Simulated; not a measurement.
# MgSe, response to strain

Take MgSe in the rock salt structure (space group Fm-3m, No. 225) as the base.

```
CELL_PARAMETERS angstrom
      0.00000     2.69565     2.69565
      2.69565     0.00000     2.69565
      2.69565     2.69565     0.00000
ATOMIC_POSITIONS crystal
  Mg 0.00000 0.00000 0.00000
  Se 0.50000 0.50000 0.50000
```

Strains are applied to the cell and any free atomic positions relax.

The values are results of LDA (PAW, spin-orbit coupling left out), not measurements.

| isotropic strain (%) | band gap (eV) |
|---|---|
| -3 | 1.86 |
| -2.5 | 1.84 |
| -1.5 | 1.79 |
| -1 | 1.77 |
| -0.5 | 1.74 |
| 0 | 1.72 |
| 0.5 | 1.69 |
| 1 | ? |
| 1.5 | 1.64 |

Q: Fit E_g = E₀ + Dε (ε in %) to the rows shown and predict the withheld row.

A: Least squares on the printed values gives E₀ = 1.72 eV, D = -49.1 meV per % of strain (largest residual 0.00 eV); this predicts 1.67 eV, and the run gives 1.67 eV, in agreement.

Stability against distortions was not tested.
